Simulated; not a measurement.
Starting geometry of a relaxation of a model of amorphous Si₂₄O₄₉Ag₂, as a machine-learned potential (CHGNet) left it. It is a model cell: composition and starting density were chosen by hand, and all elements were melted together.

```
CELL_PARAMETERS angstrom
     10.43358     0.00000     0.00000
      0.00000    10.43358     0.00000
      0.00000     0.00000    10.43358
ATOMIC_POSITIONS crystal
  Si 0.23880 0.10840 0.15622
  Si 0.79382 0.06931 0.21528
  Si 0.58798 0.72459 0.20732
  Si 0.04242 0.67249 0.55824
  Si 0.05519 0.42685 0.78833
  Si 0.36924 0.94796 0.48015
  Si 0.44028 0.68774 0.60085
  Si 0.25459 0.49146 0.56550
  Si 0.83945 0.50158 0.46651
  Si 0.01822 0.95996 0.04034
  Si 0.27992 0.00554 0.73085
  Si 0.77579 0.35739 0.20589
  Si 0.69650 0.76781 0.49042
  Si 0.51257 0.42697 0.17718
  Si 0.09928 0.93376 0.52308
  Si 0.66771 0.41965 0.93973
  Si 0.82811 0.04292 0.52194
  Si 0.67857 0.71065 0.93693
  Si 0.13999 0.18074 0.90547
  Si 0.96626 0.71839 0.85147
  Si 0.40572 0.79033 0.87802
  Si 0.79186 0.30900 0.67945
  Si 0.50271 0.98591 0.22921
  Si 0.23554 0.36119 0.29405
  O  0.78157 0.16159 0.61975
  O  0.16450 0.91892 0.66609
  O  0.62744 0.35069 0.25241
  O  0.03175 0.80094 0.46899
  O  0.93705 0.35351 0.71698
  O  0.33766 0.71816 0.99012
  O  0.02827 0.82206 0.95694
  O  0.69736 0.71621 0.09399
  O  0.75625 0.90320 0.54614
  O  0.88748 0.97348 0.13037
  O  0.38716 0.06708 0.16820
  O  0.64713 0.77724 0.34245
  O  0.24125 0.18564 0.02132
  O  0.56394 0.80585 0.89534
  O  0.23689 0.38822 0.44993
  O  0.98343 0.03679 0.53947
  O  0.19179 0.63356 0.54748
  O  0.14798 0.46846 0.22313
  O  0.34607 0.93546 0.85275
  O  0.01071 0.56147 0.86964
  O  0.78049 0.42114 0.05702
  O  0.84725 0.44217 0.31911
  O  0.98476 0.52957 0.51857
  O  0.21494 0.14190 0.77386
  O  0.80577 0.06945 0.37044
  O  0.22031 0.97218 0.42923
  O  0.53567 0.38989 0.02306
  O  0.83545 0.21652 0.17858
  O  0.81425 0.74453 0.86902
  O  0.08880 0.32878 0.90412
  O  0.52424 0.58075 0.21227
  O  0.48129 0.99948 0.38446
  O  0.02306 0.07775 0.93456
  O  0.48531 0.83830 0.17836
  O  0.14050 0.98446 0.13771
  O  0.79575 0.64989 0.47515
  O  0.99588 0.72684 0.69868
  O  0.59445 0.71285 0.59393
  O  0.38639 0.71329 0.74276
  O  0.70419 0.32887 0.81359
  O  0.65092 0.56429 0.88699
  O  0.19362 0.21056 0.26793
  O  0.64341 0.03903 0.18327
  O  0.40660 0.53496 0.57275
  O  0.18232 0.43942 0.69771
  O  0.75496 0.40770 0.56081
  O  0.38113 0.37347 0.23422
  O  0.38563 0.02649 0.61569
  O  0.38606 0.79317 0.49704
  Ag 0.24982 0.59644 0.10626
  Ag 0.99320 0.50856 0.08841
```

All values below come from PBE, scalar-relativistic without spin-orbit coupling (plane waves to 420 eV, PAW). Sampling: the zone centre alone; Fermi-Dirac width 0.02 eV; no spin polarisation. The cell may change its volume and shape.

Bonds are counted up to Si-Si 2.60 Å, Si-O 1.90 Å, Si-Ag 2.82 Å, O-O 1.58 Å, O-Ag 2.53 Å, Ag-Ag 3.19 Å. Two cations that share two anions don't count as bonded, nor two that share one unless they lie closer than Si-Si 2.38 Å, Si-Ag 2.74 Å, Ag-Ag 3.10 Å.

Problem. What does the relaxation do?

Solution. The energy falls by 32 meV/atom in 15 steps, and the largest force component goes from 0.55 to 0.020 eV/Å. The calculation finished and met its thresholds. The volume changes by -0.8 %, to 1126.2 Å³ (the energy change holds a step of up to some meV/atom where a fresh plane-wave basis is taken at the new cell). Stress components of up to 0.0 GPa stay. Mean coordination at one set of cut-offs (metal atoms count anions alone where O, N, F or Cl are present): Si 4.00 to 4.00, O 2.06 to 2.02, Ag 2.50 to 1.50.

Problem. Which 6 atoms move most, and how (Å, apart from the cell's own change and a common shift)?

Solution. 
```json
[
 {"atom": "Ag75", "dx": "0.22", "dy": "-0.14", "dz": "0.23"},
 {"atom": "O42", "dx": "0.15", "dy": "0.01", "dz": "0.25"},
 {"atom": "O63", "dx": "-0.09", "dy": "0.22", "dz": "-0.10"},
 {"atom": "O52", "dx": "-0.16", "dy": "-0.04", "dz": "-0.18"},
 {"atom": "O40", "dx": "0.12", "dy": "0.00", "dz": "-0.21"},
 {"atom": "O58", "dx": "-0.11", "dy": "-0.07", "dz": "0.19"}
]
```
